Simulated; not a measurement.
Data:

```
CdGeAs2
1.0
   -2.96742     2.96742     5.74486
    2.96742    -2.96742     5.74486
    3.07990     3.07990    -5.74486
Cd Ge As
2 2 4
Cartesian
  0.05624   3.02366   2.84582
  0.00000   0.00000  -0.02661
  3.02366   0.05624   2.86354
  0.00000   0.00000   5.73598
  1.55031   1.70166  -1.41847
  1.52959   1.37824   4.32640
  4.40190   1.58583   1.45397
 -1.32200   1.49407   7.19883
```

No spin polarisation.

All numbers come from an electronic-structure code, PBE, PAW, cutoff 420 eV, no spin-orbit coupling. Settings: 8×8×8 k-points, 0.05 eV Fermi–Dirac smearing.

What space group does the calculation give?

Fdd2 (No. 43).

Estimate the stress (xx, yy, zz, yz, xz, xy; compression positive).

(0.04, 0.04, -0.02, 0.00, 0.00, -1.30) GPa.

The cells carry an imposed strain or load. Whether these cells are dynamically stable was not tested. The cell was made from CdGeAs2 in the chalcopyrite structure (space group I-42d, No. 122) by this change: tensor shear ε_xy = +1.86 %.
